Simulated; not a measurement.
ZnTe under load (space group I-4m2), r2SCAN with spin-orbit coupling, rigid bands. Condition of this run: biaxial stress xx = yy = 1 GPa (compression positive) (the target of the relaxation). Band gap 1.54 eV, N_c = 9.75e17 cm⁻³ and N_v = 6.16e18 cm⁻³ at 300 K, conductivity masses along x (a = (0.00, 3.01, 3.10) Å; b = (3.01, 0.00, 3.10) Å; c = (3.01, 3.01, 0.00) Å) of 0.121 mₑ (electrons) and 0.396 mₑ (holes). Take k_BT = 0.02585 eV.

**Question.** Find the intrinsic carrier density and the intrinsic Fermi level.

**Answer.** n_i = √(N_c N_v) exp(−E_g/2k_BT) = 2.45e18 × exp(−29.78) = 2.8e5 cm⁻³. The level lies (k_BT/2) ln(N_v/N_c) = 24 meV from mid-gap (positive towards the conduction band). Each 0.1 eV added to the gap lowers n_i by a factor of 6.9.

**Question.** A film of it is 5 nm thick, with its normal along the direction named. Estimate the confinement energies in an infinite well.

**Answer.** ħ²π²/(2m t²) = 0.376 eV·nm²/(m/mₑ × t²) gives 124 meV for electrons and 38.0 meV for holes, so the gap would widen to about 1.70 eV. Finite barriers and nonparabolic bands lower this, and with several valleys or bands the heaviest mass along the normal sets the lowest level, not this average.

**Question.** What built-in voltage has an abrupt junction with N_A = 1e17 and N_D = 1e17 cm⁻³, all dopants ionised?

**Answer.** V_bi = E_g/e − (k_BT/e) ln(N_c N_v/(N_A N_D)) = 1.54 − 0.02585 × 6.40 = 1.37 V, for the computed gap.

Rigid bands with the computed gap; masses take one relaxation time for all states.
